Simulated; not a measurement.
## Effect of biaxial strain +2.50 %, plane normal [111], relaxed out of plane on SnTe

The parent structure is SnTe in the rock salt structure (space group Fm-3m, No. 225; a = 6.289 Å). Axes: x, y, z lie along the cube axes.

The change: biaxial strain +2.50 %, plane normal [111], relaxed out of plane (Cartesian); in-plane vectors clamped, the third vector and the atoms free.

All numbers come from PBEsol (PAW, no spin-orbit coupling). k-mesh 13×13×13 (Γ-centred); smearing 0.05 eV (Fermi–Dirac).

| quantity | base | changed | shift |
|---|---|---|---|
| volume per atom | 31.09 Å³ | 31.82 Å³ | +0.722 Å³ |
| space group | Fm-3m (No. 225) | R-3m (No. 166) | – |
| shortest interatomic distance | 3.145 Å | 3.171 Å | +0.026 Å |
| energy relative to the base (free energy F) | 0 meV/atom | +8.0 meV/atom | +8.0 meV/atom |
| pressure (mean of the normal stresses, compression positive) | 0.0 GPa | -1.1 GPa | -1.1 GPa |
| band gap (uncertain: the edges found look like a band crossing or inverted bands; the base alone) | 0.16 eV | zero | – |
| out-of-plane strain (rough) | – | -2.61 % | – |
| mean in-plane stress (compression positive) (rough) | – | -1.6 GPa | – |

Final structure (turned so that z lies along the plane normal):

```
SnTe
1.0
    4.55826     0.00000     0.00000
    2.27913     3.94756     0.00000
    2.27913    -1.31585     3.53633
Sn Te
1 1
Cartesian
  0.00000   0.00000   0.00000
  2.27913   1.31585   1.76817
```

Without a gap, meshes like the base's 13×13×13 leave anisotropic stresses uncertain by several tenths of a GPa, and small strain energies with them. With Te present, leaving out spin-orbit coupling can change the band edges. Both atoms sit on inversion centres, so symmetry held them in place during relaxation: a polar (ferroelectric) shift of Sn against Te, to which SnTe is prone, was not tried. Whether these cells are dynamically stable was not tested. All final runs are without spin polarisation. The zero or small gap of SnTe can change with the level of theory.
